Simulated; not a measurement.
# Co2P: pressure 3 GPa

The reference is Co₂P (space group Pnma, No. 62; a = 5.415 Å, b = 3.470 Å, c = 6.527 Å; non-magnetic).

One thing is altered: a hydrostatic pressure of 3 GPa.

Level of theory: DFT with PBEsol, PAW potentials and a 420 eV plane-wave cutoff, spin-orbit coupling left out. Settings: 7×11×6 k-points, 0.05 eV Fermi–Dirac smearing.

The volume per atom shrinks by 0.12 Å³, from 10.22 Å³ to 10.10 Å³ and the shortest interatomic distance drops by 0.006 Å to 2.119 Å. The band gap stays zero.

Final structure:

```xyz
12
Lattice="5.3824 0.0000 0.0000 0.0000 3.4583 0.0000 0.0000 0.0000 6.5120" Properties=species:S:1:pos:R:3 pbc="T T T"
Co     2.8667     2.5937     1.1132
Co     2.5157     0.8646     5.3988
Co     5.2069     0.8646     4.3692
Co     0.1755     2.5937     2.1428
Co     4.5967     0.8646     0.4216
Co     0.7858     2.5937     6.0904
Co     3.4770     2.5937     3.6776
Co     1.9055     0.8646     2.8344
P      1.3515     0.8646     0.7890
P      4.0309     2.5937     5.7230
P      1.3397     2.5937     4.0450
P      4.0427     0.8646     2.4670
```

Cost of the whole job for the changed cell (relaxation, final SCF and bands): roughly 5 core-minutes.

Load acts through the strain it causes; cell and atoms are relaxed under it. Stability against distortions was not tested. Starting moments died away, wholly or in part, for the base; another magnetic solution may exist. All final runs are without spin polarisation.
